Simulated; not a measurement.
A computed series for Ca: point defects

The reference is a 12-atom supercell of Ca in the fcc (Cu type) structure (space group Fm-3m, No. 225; a = 5.568 Å) at its relaxed geometry.

One neutral defect a cell, atoms relaxed at fixed cell.

Calculations: Kohn–Sham DFT with the r2SCAN functional, run with PAW and 500 eV plane waves, scalar-relativistic without spin-orbit coupling.

| case | pressure | largest displacement of a host atom from its site in the perfect cell |
|---|---|---|
| perfect supercell | 0.0 GPa | – |
| Sc on a Ca site | … | … |
| Li interstitial (started 2.78 Å from the nearest host atom) | 1.2 GPa | 0.18 Å |
| H interstitial (started 2.41 Å from the nearest host atom), symmetric start | 0.0 GPa | 0.18 Å |
| H interstitial (started 2.78 Å from the nearest host atom) | -0.5 GPa | 0.06 Å |
| K on a Ca site | 0.6 GPa | 0.06 Å |

**Question.** Some entries are withheld; estimate them.

**Answer.** 
- Sc on a Ca site, pressure: -0.9 GPa
- Sc on a Ca site, largest displacement of a host atom from its site in the perfect cell: 0.09 Å

The cell is small, so the values are those of an ordered compound at a high defect concentration; dilute-limit values will differ. Defects with a symmetric start kept the site's symmetry and may sit on a saddle; the others started slightly shaken. The final runs are not spin-polarised.
